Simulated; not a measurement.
# Ni3N: pressure series

Start from Ni3N (space group P6_322, No. 182; a = 4.546 Å, c = 4.240 Å; non-magnetic; a cell from a computed database, its experimental status unchecked).

Cell and atoms are relaxed at each pressure.

Level of theory: PBEsol, spin-orbit coupling left out.

| pressure (GPa) | volume per atom (Å³/atom) |
|---|---|
| -2 | 9.571 |
| -1 | ? |
| 0 | 9.486 |
| 0.3 | 9.474 |
| 1.5 | 9.425 |
| 3 | 9.367 |
| 5 | 9.293 |
| 7.5 | 9.205 |
| 10 | 9.122 |

Question: Fit the third-order Birch–Murnaghan form P(V) = (3B₀/2)[(V₀/V)^(7/3) − (V₀/V)^(5/3)]·[1 + (3/4)(B₀′ − 4)((V₀/V)^(2/3) − 1)] (squares taken in P) to the rows shown and predict the withheld row.

Answer: Least squares on the printed values gives V₀ = 9.486 Å³/atom, B₀ = 230 GPa, B₀′ = 5.5; this predicts 9.528 Å³/atom, and the run gives 9.527 Å³/atom, in agreement.

Load acts through the strain it causes; cell and atoms are relaxed under it. Whether these cells are dynamically stable was not tested. No other phases were tried under pressure. Starting moments died away, wholly or in part, for the base; another magnetic solution may exist. The final runs are not spin-polarised.
